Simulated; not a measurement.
ZnGeP2, response to strain

Consider ZnGeP2 in the chalcopyrite structure (space group I-42d, No. 122; a = 5.3740 Å, c = 10.6255 Å). Axes: x, y, z lie along a, b, c of the conventional cell.

Strains are applied to the cell and any free atomic positions relax.

All numbers come from LDA (plane waves to 420 eV, PAW, spin-orbit coupling left out).

Notes on the quantities. energy relative to the base: free energy F; pressure: mean of the normal stresses, compression positive.

```csv
change,energy relative to the base,pressure,electron mass
base,0 meV/atom,-0.01 GPa,–
uniaxial strain ε_zz = −3.00 %,+7.6 meV/atom,2.87 GPa,"1.6 mₑ along k, 0.23 mₑ across (off the special points)"
uniaxial strain ε_zz = −2.25 %,+4.3 meV/atom,2.11 GPa,"1.7 mₑ along k, 0.23 mₑ across (off the special points)"
uniaxial strain ε_zz = −1.50 %,+1.9 meV/atom,1.38 GPa,"0.25 mₑ along x, 1.1 mₑ along y, 0.28 mₑ along z (off the special points)"
uniaxial strain ε_zz = −0.75 %,+0.5 meV/atom,0.67 GPa,"0.25 mₑ along x, 0.96 mₑ along y, 0.28 mₑ along z (off the special points)"
```

The levels and masses belong to the bands next to the band gap. Effective masses come from finite differences of ±0.01 Å⁻¹. Along k means along the line from Γ to the band edge. Stability against distortions was not tested.

The program is a quantum-chemistry and plane-wave code.
